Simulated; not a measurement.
# CH3 on the 1x1 (100) surface of fcc Cu, one in a 2x2 cell, started at the site 'bridge Cu-Cu (span 2.6 Å)'

Method: PBE (plane waves to 420 eV, PAW).

Set-up: 20 atoms, 5.3 Å thick at the start under the adsorbate (thin: gaps and levels are the slab's own); mesh 6x6x1; 0.1 eV smearing; dipole correction on; 8 atoms held, the rest relaxed; start symmetry kept, larger cells not searched; spin-polarised, no spin-orbit, no U, no dispersion correction. The starting moment vanished. At the end it is bonded to 2 Cu. In PBE it is, or lies within 0.03 eV of, the lowest of the starts that converged.

The adsorption energy against CH4(g) − ½ H2(g) is 23.4 kcal/mol, the work function of the top face is 3.98 eV and the change of the work function comes out as -0.56 eV. The change of the step from the bottom to the top vacuum level, against the clean slab is -0.53 eV and the energy released by relaxation is 0.14 eV. The height of the binding atom over the mean of the host atoms within 0.3 Å of the top one comes out as 1.831 Å and the magnetic moment of the cell comes out as 0.00 μB. The nearest host atoms of the binding atom is Cu at 2.14 Å, Cu at 2.14 Å, Cu at 3.40 Å and the largest move of a host atom comes out as 0.12 Å. The cost is about 26 core-minutes (a rough figure).

A negative adsorption energy means that the adsorbate is more stable on the surface than in its reference.
